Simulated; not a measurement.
## ZrAl₃ (I4/mmm, No. 139)

The numbers are results of PBE-D3(BJ) (plane waves, PAW), not measurements.

Numerical settings: plane-wave cutoff 500 eV, scalar-relativistic PAW data made under PBE.

Cell (relaxed at this level):

```
Al3Zr
1.0
   -1.98488     1.98488     8.54302
    1.98488    -1.98488     8.54302
    1.98488     1.98488    -8.54302
Zr Al
2 6
Direct
  0.11891   0.11891   0.00000
  0.88109   0.88109   0.00000
  0.50000   0.00000   0.50000
  0.00000   0.50000   0.50000
  0.75000   0.25000   0.50000
  0.25000   0.75000   0.50000
  0.37455   0.37455   0.00000
  0.62545   0.62545   0.00000
```

- equilibrium volume per atom: 16.83 Å³/atom
- lattice constant a: 3.970 Å
- c axis length: 17.086 Å

Computed values are for the static lattice.

Computing time: about 10 core-minutes (a rough figure).

The program is an electronic-structure code.
